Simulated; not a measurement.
A set of related cells and their band gap.

Cell A: C (sp3 polytype, P6₃/mmc), 24 atoms in the cell; this is a structure built by hand that this text hasn't matched to a measured one, k-point mesh 15×15×2 on the run's own vectors.
```yaml
crystal:
  lattice:
    - [2.51491, 0.00000, 0.00000]
    - [-1.25746, 2.17798, 0.00000]
    - [0.00000, 0.00000, 24.72447]
  atoms:
    - { symbol: C, position: [0.33333, 0.66667, 0.80259] }
    - { symbol: C, position: [0.33333, 0.66667, 0.86489] }
    - { symbol: C, position: [0.66667, 0.33333, 0.88569] }
    - { symbol: C, position: [0.66667, 0.33333, 0.94803] }
    - { symbol: C, position: [0.00000, 0.00000, 0.96882] }
    - { symbol: C, position: [0.00000, 0.00000, 0.03118] }
    - { symbol: C, position: [0.33333, 0.66667, 0.05197] }
    - { symbol: C, position: [0.33333, 0.66667, 0.11431] }
    - { symbol: C, position: [0.66667, 0.33333, 0.13511] }
    - { symbol: C, position: [0.66667, 0.33333, 0.19741] }
    - { symbol: C, position: [0.00000, 0.00000, 0.21834] }
    - { symbol: C, position: [0.00000, 0.00000, 0.28166] }
    - { symbol: C, position: [0.66667, 0.33333, 0.30259] }
    - { symbol: C, position: [0.66667, 0.33333, 0.36489] }
    - { symbol: C, position: [0.33333, 0.66667, 0.38569] }
    - { symbol: C, position: [0.33333, 0.66667, 0.44803] }
    - { symbol: C, position: [0.00000, 0.00000, 0.46882] }
    - { symbol: C, position: [0.00000, 0.00000, 0.53118] }
    - { symbol: C, position: [0.66667, 0.33333, 0.55197] }
    - { symbol: C, position: [0.66667, 0.33333, 0.61431] }
    - { symbol: C, position: [0.33333, 0.66667, 0.63511] }
    - { symbol: C, position: [0.33333, 0.66667, 0.69741] }
    - { symbol: C, position: [0.00000, 0.00000, 0.71834] }
    - { symbol: C, position: [0.00000, 0.00000, 0.78166] }
```

Cell B: C (P-3m1), 18 atoms in the cell; this is a structure built by hand that this text hasn't matched to a measured one, k-point mesh 15×15×2 on the run's own vectors.
```
CELL_PARAMETERS angstrom
      2.51083     0.00000     0.00000
     -1.25541     2.17444     0.00000
      0.00000     0.00000    18.61711
ATOMIC_POSITIONS crystal
  C  0.00000 0.00000 0.68105
  C  0.00000 0.00000 0.76378
  C  0.33333 0.66667 0.79144
  C  0.33333 0.66667 0.87416
  C  0.66667 0.33333 0.90200
  C  0.66667 0.33333 0.98599
  C  0.33333 0.66667 0.01401
  C  0.33333 0.66667 0.09800
  C  0.66667 0.33333 0.12584
  C  0.66667 0.33333 0.20856
  C  0.00000 0.00000 0.23622
  C  0.00000 0.00000 0.31895
  C  0.33333 0.66667 0.34676
  C  0.33333 0.66667 0.43084
  C  0.00000 0.00000 0.45867
  C  0.00000 0.00000 0.54133
  C  0.66667 0.33333 0.56916
  C  0.66667 0.33333 0.65324
```

Cell C: C (lonsdaleite, P6₃/mmc), 4 atoms in the cell, k-point mesh 18×18×8 on the run's own vectors.
```yaml
crystal:
  lattice:
    - [2.50319, 0.00000, 0.00000]
    - [-1.25160, 2.16783, 0.00000]
    - [0.00000, 0.00000, 4.16889]
  atoms:
    - { symbol: C, position: [0.33333, 0.66667, 0.56273] }
    - { symbol: C, position: [0.33333, 0.66667, 0.93727] }
    - { symbol: C, position: [0.66667, 0.33333, 0.06273] }
    - { symbol: C, position: [0.66667, 0.33333, 0.43727] }
```

Computed with an electronic-structure code (plane waves, PAW), the program's default PAW set, cutoff 420 eV, 500 eV for r2SCAN. The structures are at rest with r2SCAN; other levels are single points on them. HSE06 runs on coarser k-point meshes, which give the r2SCAN gaps of the finer ones within 0.03 eV. Neutral cells; Fermi-Dirac smearing of at most 0.05 eV in the solids, energies taken to zero width. The lattices are those relaxed with r2SCAN, so at other levels the solids can be strained, which adds to the spread. Larger cells are relaxed on a coarser mesh till forces fall under 0.03 eV/Å, which some starts already meet. Cells are local rest points, mostly with their start's symmetry. A dispersion term ran beside these levels; it doesn't touch the electrons. Gaps are highest filled to lowest empty Kohn-Sham level on the run's k-point mesh, states of defects and surfaces included; edges off the mesh make the true gap smaller, and under 0.08 eV counts as none.

### Question
Predict the band gap (eV) of each cell with HSE06.

### Answer
```csv
cell,HSE06
A,5.50
B,5.69
C,4.38
```

With HSE06 the value is lowest for C and highest for B.

### Question
And at the other levels?

### Answer
```
system           r2SCAN
------  ---------------
A                  4.55
B                  4.71
C                  3.60
```

With r2SCAN the value is lowest for C and highest for B.

The program is a code for electronic structure.
